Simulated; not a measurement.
**PbTiO₃ at 780 K**

System: PbTiO3 (tetragonal perovskite), cell Ti18Pb18O54, started from the crystal, above the temperature where the real material changes phase or loses its order [in the run: it stayed crystalline; mean temperature 767 K (target 780 K); density 7.01 g/cm³, volume +14 % from the start crystal's; under uneven stress (diagonal components 0.9 GPa apart); cell edges -1, 0, +15 % from the start crystal's; the crystal stays polar and is overstretched along c, with five-fold Ti: this is the supertetragonal state that PBE is known to favour wrongly, whereas the real material is cubic above its transition].

These are PBE (plane waves, PAW) values and carry that method's errors.

```yaml
number_of_atoms: 90
time_step: 1.5 fs; target pressure 0 GPa
sampled_time: 2.8 ps (NVE); in preparation the cell's angles were held
plane_wave_cutoff: 420 eV
k-points: Γ only
Fermi-Dirac width: 0.067 eV
spin: not polarised; no spin-orbit coupling
```

- mean temperature: 767 ± 2 K
- mean pressure: 0.09 ± 0.03 GPa
- volume per atom: 14.4 Å³
- density: 7.01 g/cm³
- first peak of g(O-O): 2.84 Å, height 2.9
- first peak of g(O-Pb): 2.52 Å, height 3.2
- first peak of g(O-Ti): 1.97 Å, height 6.6
- first minimum of g(O-Ti): near 2.5 Å
- first peak of g(Pb-Pb): 3.87 Å, height 3.5
- first peak of g(Ti-Ti): 3.87 Å, height 5.4
- coordination of O (bonds up to O-Ti 2.54 Å): 1.67 (2-fold 67 %, 1-fold 33 %)
- coordination of Ti (bonds up to O-Ti 2.54 Å): 5.00 (5-fold 99 %)
- Ti-O-Ti angle: mean 150°, spread 9°, most frequent near 148°
- O-Ti-O angle: mean 106°, spread 24°, most frequent near 86°
- state: no diffusion is seen within 2.8 ps, and the crystal keeps its order
- mean vibrational (phonon) frequency: 8.8 THz
- list of vibrational (phonon) peaks (above a quarter of the tallest; of peaks within two resolution widths the taller alone): 1.7, 3.7, 5.8, 7.5, 10.4, 11.8, 13.5 THz (resolution 0.7 THz)
- Kohn-Sham gap at the supercell's Γ point, along the run: mean 2.13 eV, spread 0.13, from 1.62 to 2.44 eV

Preparation at the same level, by Langevin dynamics: warm 0.06 ps from 1560 to 780 K; settle 0.87 ps at 780 K, volume free; hold 0.15 ps at 780 K. A crystal that survives a few picoseconds in a small periodic cell needn't be the stable phase at this temperature. Nuclei are classical, so zero-point motion is missing. On the run's last frame a denser k-mesh moved the forces by 0.019 eV/Å rms, the static pressure by -0.11 GPa and the free energy by -3 meV/atom, which is about how far such values are converged. Warnings of the run: stress scf threshold loose, symmetry auto disabled.

The run lasts picoseconds, in a cell of about a nanometre.
